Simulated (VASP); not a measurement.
**Na2S: energy against volume**

Na2S (antifluorite, Fm-3m, 22.875 Å³/atom and stress up to 0.05 GPa in the relaxed cell, cube axes along x, y and z) under an equal strain ε along all three axes. PBEsol in VASP (plane waves, PAW), 480 eV, 8×8×8 Γ-centred mesh, Gaussian smearing 0.05 eV; ions are relaxed, or left where forces stay under 0.02 eV/Å, within the symmetry of each cell.

Here V stands for volume and E for E less E0.

```
volume (Å³/atom)  E less E0 (meV/atom)  pressure (GPa)
----------------  --------------------  --------------
21.5295                           9.28            2.11
21.8607                           5.34            1.54
22.1953                           2.53            1.01
22.5333                           0.75            0.51
22.8747                           0.00            0.05
23.2196                           0.20           -0.39
23.5678                           1.32           -0.79
23.9196                           3.31           -1.16
24.2748                           6.14           -1.52
24.9958                              ?               ?
```

Q: Using the third-order Birch-Murnaghan form, a cubic in V^(-2/3), estimate the missing E at V = 24.9958 from the other rows, showing the fit.

A: With u = V^(-2/3) - 0.1242, the rows have u = 0.0050143, 0.0037059, 0.0024172, 0.0011478, -0.0001025, -0.0013344, -0.0025476, -0.0037434, -0.0049213. Least squares gives E = 0.023 + 281.5·u + 310835·u² + 225811·u³. Residuals (row less fit): 0.002, -0.007, 0.007, -0.006, 0.003, 0.000, 0.000, -0.003, 0.001; standard error 0.006 (degrees of freedom: 5). Its minimum lies at u = -0.0004530, so V0 = (0.1237470)^(-3/2) = 22.97. There d²E/du² = 621100 and d³E/du³ = 1355000, so B0 = (4/9) × 22.97^(-7/3) × 621100 × 0.160218 = 29.5 GPa (the last factor turns the table's units into GPa), and B0' = 4 + (2/3) × 0.1237470 × (1355000)/621100 = 4.2. B0' rests on the cubic coefficient alone and has a standard error of 0.1 from these residuals. At the withheld row, u = -0.0072262, so E = 0.023 + 281.5 × (-0.0072262) + 310835 × (-0.0072262)² + 225811 × (-0.0072262)³ = 14.135 meV/atom. The calculation gives 14.11 meV/atom, 0.025 meV/atom below the prediction (0.2 % of the range of E in the table). The row lies outside the fitted rows, so this is an extrapolation. The scatter of the fitted rows lies at the last printed digit.

Other structures, which can take over under pressure, weren't tried. The same form fitted to the pressure column gives B0' = 4.3; series where the two differ by over 0.4 aren't shown. Rows are the converged runs of the series near zero and its far end, less any whose ions stayed unrelaxed beside relaxed ones; series whose fitted rows scatter by over a few per cent of the range, as at a crossing or softening among them, aren't shown in this form.
